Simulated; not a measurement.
Structures of equal composition on the (100) surface of silicon: 2 pairs of surface atoms bonded, Ge on one of 4 surface atoms, no caps; 2 pairs of surface atoms bonded, Ge on one of 4 atoms of the third shell, no caps; 2 pairs of surface atoms bonded, Ge on one of 4 atoms under the surface, no caps. The slabs share one bottom face, and each structure is named by its start. These are constructed structures in small cells; real faces may alloy, dewet or reconstruct in larger ones, and not all known structures of the face are among them. Slabs with 40 Si and Ge atoms each, Fermi-Dirac smearing of 0.025 eV. Bottom of the slabs: built like the top, H on every dangling bond, free. Relaxed from the named starts with such symmetry as they have, on meshes of like density; energies extrapolated to zero smearing; spin only where a row says so; no spin-orbit coupling, no U. Brackets mark spin-polarised runs, whose order is one that fits the cell. Where a second, spin-polarised start was run, the lower counts.

Method: PBE (plane waves to 420 eV, PAW).

Problem. Rank these by energy per 1x1 cell (lowest first), as PBE gives it.

Solution. 2 pairs of surface atoms bonded, Ge on one of 4 surface atoms, no caps (0.000 eV, gap 0.29 eV on the mesh), 2 pairs of surface atoms bonded, Ge on one of 4 atoms under the surface, no caps (0.069 eV, gap 0.39 eV on the mesh), 2 pairs of surface atoms bonded, Ge on one of 4 atoms of the third shell, no caps (0.103 eV, gap 0.30 eV on the mesh). In the two cells with Ge below the surface, a mirror plane kept both surface pairs alike, so they could not tilt in opposite ways, as pairs on clean Si(100) prefer to. With Ge on the surface they were free to do so. Part of the first step in energy can come from this and not from the site of Ge.
